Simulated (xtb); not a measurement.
xtb 6.7.1, GFN2-xTB: Ba(Cl)(SH)(dme) (C[O]1CC[O](C)->[Ba]<-1([SH])[Cl]), 20 atoms. The geometry is a generated start, not checked to be a minimum at this level.

```yaml
method: GFN2-xTB
"--acc": 1 (default)
"--etemp (K)": 300 (default)
detailed input (--input): "none: ANC optimiser, Lindh (1995) Hessian, microcycle=20, maxdispl=1.0, hlow=0.01 (default)"
basis_functions: 65
valence_electrons: 54
```

```xyz
20

Ba     0.1252     1.3126    -1.9509
Cl     2.5177     0.3272    -1.1484
S     -1.4616     3.5389    -2.9491
H     -2.2398     3.5750    -1.8737
C      0.8070     1.7044     1.6954
O     -0.1576     0.9570     0.9847
C      0.0125    -0.4307     1.2021
C     -1.0479    -1.1928     0.4075
O     -0.7744    -1.2862    -0.9721
C      0.1569    -2.3052    -1.2980
H      0.6003     2.7592     1.5092
H      1.8178     1.4557     1.3481
H      0.7351     1.4992     2.7709
H     -0.1107    -0.6497     2.2737
H      1.0185    -0.7269     0.8823
H     -1.9934    -0.6446     0.4926
H     -1.1741    -2.1956     0.8334
H      1.1543    -2.0743    -0.9206
H      0.1926    -2.3539    -2.3865
H     -0.1783    -3.2693    -0.9008
```

The structure is relaxed from this start with --opt LEVEL for the levels crude, sloppy, loose, lax, normal, tight, vtight, extreme, once each. Up to the end of the extreme run atoms move by at most 1.9 Å along an axis.

**Question.** What is the loosest level that ends within 1 meV of the extreme run, and how many cycles does it take?

**Answer.** vtight: 62 cycles against 64, ending 0.0033 meV above.

```json
[
 {"level": "crude", "cycles": "1", "energy above the extreme run (meV)": "120", "gradient norm (eV/Å)": "0.20"},
 {"level": "sloppy", "cycles": "1", "energy above the extreme run (meV)": "120", "gradient norm (eV/Å)": "0.20"},
 {"level": "loose", "cycles": "1", "energy above the extreme run (meV)": "120", "gradient norm (eV/Å)": "0.20"},
 {"level": "lax", "cycles": "25", "energy above the extreme run (meV)": "3.0", "gradient norm (eV/Å)": "0.087"},
 {"level": "normal", "cycles": "27", "energy above the extreme run (meV)": "2.7", "gradient norm (eV/Å)": "0.050"},
 {"level": "tight", "cycles": "33", "energy above the extreme run (meV)": "2.5", "gradient norm (eV/Å)": "0.021"},
 {"level": "vtight", "cycles": "62", "energy above the extreme run (meV)": "under 0.01", "gradient norm (eV/Å)": "0.018"},
 {"level": "extreme", "cycles": "64", "energy above the extreme run (meV)": "—", "gradient norm (eV/Å)": "0.018"}
]
```
